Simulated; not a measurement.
Input and output of a self-consistent single point for SrP2Ru2 (I4/mmm, 5 atoms in the cell) (unnamed code)

Level of theory: PBEsol, PAW files made with PBE (plane waves; the unnamed code).

Input as run:

Unnamed-code input:
```yaml
# Sr(PRu)2
crystal:
  lattice:
    - [-2.01529000, 2.01529000, 5.69227000]
    - [2.01529000, -2.01529000, 5.69227000]
    - [2.01529000, 2.01529000, -5.69227000]
  atoms:
    - { symbol: Sr, position_ang: [0.00000000, 0.00000000, 0.00000000] }
    - { symbol: P, position_ang: [-0.00000000, 0.00000000, 7.40860325] }
    - { symbol: P, position_ang: [0.00000000, -0.00000000, 3.97593675] }
    - { symbol: Ru, position_ang: [2.01529000, 0.00000000, 2.84613500] }
    - { symbol: Ru, position_ang: [0.00000000, 2.01529000, 2.84613500] }
kpoints:
  mp_grid:
    grid: [7, 7, 7]
hamiltonian:
  xc: pbesol
  pseudopotentials:
    paw: { folder: ./paw }
    kind: paw
scf:
  occupations:
    method: gaussian
    width: 0.0073 Ry
output:
  forces: true
  eigenvalues: true
  stress: true
```

Output (repeated stretches shortened):

```
WARN basis.ecutwfc = 420 eV, the default
WARN dft: RAYON_NUM_THREADS=1 ignored (pool sized by the plan → 1); use --threads N
basis.fft_grid_basis auto: the FFT boxes are laid along the combinations [[1, 0, 1], [0, 1, 1], [0, 0, 1]] of the cell's own vectors, 4.031, 4.031 and 6.366 Å …
Pseudopotentials: kind: paw
Pseudopotential: Sr, paw, valence charge 10
Pseudopotential: P, paw, valence charge 5
Pseudopotential: Ru, paw, valence charge 16
Crystal: 5 atoms, lattice volume = 92.474 Å³
Basis set: ecut = 420 eV, 1839 PW (Γ), FFT grids on a1+a3, a2+a3, a3, exchange–correlation on 54×54×90 points (8 copies of the dense FFT grid, shifted against one another)
Bands: 32, of which v1, the nominal top of the filled ones, is band 26 counted from 1 (25 counted from 0)
Symmetry: 16 space group operations
Space group: I4/mmm (ITA 139), of the structure as read, at distance tolerance 4.5e-5 Å
k-points: 40 of 343
PAW frozen core: Sr, regenerated for the run's functional, and the local potential with it
PAW frozen core: P, regenerated for the run's functional, and the local potential with it
PAW frozen core: Ru, regenerated for the run's functional, and the local potential with it
Initial density: superposition of atomic densities (chi_scale 0.1, normalization cell, long waves kept (reshape's long-wave potential 0.01 eV rms))
Initial wavefunctions: pseudopotential atomic-orbital guess
Eigensolver: davidson
Functional: x = pbesol(κ = 0.804, μ = 0.12345679012345678), c = pbesol(β = 0.046)
SCF iter   1: F=—  HF=-16616.057199 eV  |F-HF|=—  |Δ(HF+E_count)|=         —  Δρ=1.47e-1  dr2=4.36e1  ethr=3.10e-3  ⟨swp⟩=9.4  Hψ=7176  notcnv=0
all-band conjugate gradients solve this SCF's bands
preconditioner: auto → Kerker (q_TF=auto, 2.479 Å⁻¹)
SCF iter   2: F=—  HF=-16611.089038 eV  |F-HF|=—  |Δ(HF+E_count)|=    4.97e0  Δρ=5.48e-2  dr2=6.06e0  ethr=3.10e-3  ⟨swp⟩=3.8  Hψ=2987  notcnv=0  defer=41
SCF iter   3: F=—  HF=-16610.240067 eV  |F-HF|=—  |Δ(HF+E_count)|=   8.49e-1  Δρ=1.11e-2  dr2=2.84e-1  ethr=3.10e-3  ⟨swp⟩=3.6  Hψ=2168  notcnv=0  defer=50
SCF iter   4: F=—  HF=-16610.183147 eV  |F-HF|=—  |Δ(HF+E_count)|=   5.69e-2  Δρ=2.70e-3  dr2=1.25e-2  ethr=5.46e-4  ⟨swp⟩=3.5  Hψ=2289  notcnv=0  defer=54
SCF iter   5: F=—  HF=-16610.180767 eV  |F-HF|=—  |Δ(HF+E_count)|=   2.38e-3  Δρ=8.67e-4  dr2=2.16e-3  ethr=2.41e-5  ⟨swp⟩=2.2  Hψ=1715  notcnv=0  defer=54
SCF iter   6: F=—  HF=-16610.180321 eV  |F-HF|=—  |Δ(HF+E_count)|=   4.45e-4  Δρ=2.77e-4  dr2=2.33e-4  ethr=4.14e-6  ⟨swp⟩=2.2  Hψ=1781  notcnv=0  defer=54
SCF iter   7: F=—  HF=-16610.180275 eV  |F-HF|=—  |Δ(HF+E_count)|=   4.60e-5  Δρ=6.57e-5  dr2=1.37e-5  ethr=4.49e-7  ⟨swp⟩=2.0  Hψ=1873  notcnv=0  defer=54
SCF iter   8: F=—  HF=-16610.180274 eV  |F-HF|=—  |Δ(HF+E_count)|=   7.33e-7  Δρ=2.87e-5  dr2=2.72e-6  ethr=2.64e-8  ⟨swp⟩=2.6  Hψ=1939  notcnv=0  defer=54
SCF iter   9: F=—  HF=-16610.180274 eV  |F-HF|=—  |Δ(HF+E_count)|=   2.76e-7  Δρ=7.08e-6  dr2=2.00e-7  ethr=5.24e-9  ⟨swp⟩=2.0  Hψ=1530  notcnv=0  defer=54
SCF iter  10: F=-16610.180274 eV  HF=-16610.180274 eV  |F-HF|=1.18e-9  |Δ(HF+E_count)|=   2.54e-8  Δρ=1.47e-6  dr2=2.82e-9  ethr=1.92e-10  ⟨swp⟩=15.4  Hψ=7073  notcnv=0
SCF 1 converged in 10 iterations: F = -16610.180274 eV  dr2 = 2.82e-9
SCF converged after 10 iterations
Free energy (F): -16610.180274 eV
Harris-Foulkes:  -16610.180274 eV  (|F-HF|=1.18e-9)
Internal energy: -16610.171950 eV  (E = F + TS)
E sigma→0 (E₀):  -16610.176112 eV
Entropy (-TS):   -0.008324 eV (-1.665 meV/atom)
Fermi energy:    13.199974 eV
--- Per-component energies (eV) ---
  E_band       = -412.022358
  E_kinetic    = 1302.675168
  E_local      = -5565.367340  (includes V_loc(G=0)·N_el)
  E_nonlocal   = 1131.340905
  E_hartree    = 2033.943896
  E_xc         = -659.880350
  E_vxc        = -711.356866  (∫ρ·V_xc dr)
  E_paw        = -10609.795020  (= ΣΔE_a)
  E_vpaw       = -637.204429  (= ΣTr[D̂ρ^β])
  E_aug_tail   = 0.001239  (compensation charges beyond the density's cutoff)
  E_ewald      = -4243.823581
  E_core_change = 0.733134  (= ΣΔE_core)
  E_smearing   = -0.008324  (= −TS)
  E_closure    = 0.000000  (closes the sum)
  Σ components = -16610.180274   (vs F -16610.180274, Δ=0.00e0)
--- Forces (eV/Å), atoms counted from 1 ---
  atom   1  Sr     0.00000000    -0.00000000     0.00000000
  atom   2  P      0.00000000    -0.00000000    -0.08574054
  atom   3  P      0.00000000    -0.00000000     0.08574054
  atom   4  Ru    -0.00000000     0.00000000     0.00000000
  atom   5  Ru     0.00000000     0.00000000     0.00000000
  max |Σ_I F_I| component: 2.78e-17 eV/Å
--- Stress (GPa, compression-positive) ---
       -2.458261      -0.000000       0.000000
       -0.000000      -2.458261       0.000000
       -0.000000      -0.000000      -2.718482
  P = ⅓ Tr σ = -2.5450 GPa (-25.450 kbar)
  The stress holds the Pulay correction. Without it, at fixed plane waves, as pw.x and ABINIT print it: P = -2.6345 GPa
--- Band table (eV; the first three rows and the last of 40) ---
  k-point 0: bands = ["-59.2902", "-59.2296", "-29.5911", "-29.5911", "-29.2875", "-29.2875", "-29.2283", "-29.1504", "-22.1577", "-4.2090", "-4.1723", "-4.1723", "0.8266", "2.2358", "7.0806", "8.0667", "8.0667", "8.3688", "8.6363", "9.8174", [...]
  k-point 1: bands = ["-59.2845", "-59.2353", "-29.6006", "-29.5288", "-29.3552", "-29.2813", "-29.2206", "-29.1574", "-22.1533", "-4.2243", "-4.2079", "-4.1950", "1.1340", "2.3131", "7.3138", "7.7921", "8.3016", "8.4251", "9.0241", "9.2427", [...]
  k-point 2: bands = ["-59.2715", "-59.2480", "-29.6216", "-29.5054", "-29.3869", "-29.2673", "-29.2034", "-29.1731", "-22.1435", "-4.3134", "-4.2871", "-4.1665", "1.7909", "2.4862", "6.9522", "7.9519", "8.5832", "8.7326", "8.8111", "9.6699", [...]
  k-point 39: bands = ["-59.2872", "-59.2326", "-29.5781", "-29.5764", "-29.3046", "-29.3028", "-29.2245", "-29.1540", "-22.1548", "-4.2365", "-4.2192", "-4.1657", "1.3519", "1.9401", "7.1362", "7.8556", "8.0133", "8.6354", "8.8577", "9.4754", [...]
```

The run converged in 10 iterations.

The starting cell comes from a database of computed structures (which also holds hypothetical and non-ambient phases and stackings), without a prior relaxation at this level. Spin polarisation is off. The unnamed code's pressure includes its estimate of the finite-basis (Pulay) stress.
